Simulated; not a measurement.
Response to strain in RbBr

The reference is RbBr in the rock salt structure (space group Fm-3m, No. 225; a = 7.0177 Å). Axes: x, y, z lie along the cube axes.

Strains are applied to the cell and any free atomic positions relax; under biaxial strain the out-of-plane vector relaxes too.

All numbers come from PBE/PAW, no SOC.

```tsv
biaxial strain, plane normal [001], relaxed out of plane (%)	out-of-plane strain (%)
-3	0.99
-2.5	0.82
-2	0.65
-1.5	0.49
-1	?
-0.5	0.16
0	0.00
```

Q: Fit ε⊥ = −νε + γε² (strains in %) to the rows shown and predict the withheld row.

A: Least squares on the printed values gives ν = 0.32 (the biaxial Poisson response) and γ = 0.003 (largest residual 0.00 %); this predicts 0.32 %, and the run gives 0.32 %, in agreement.

Whether these cells are dynamically stable was not tested.
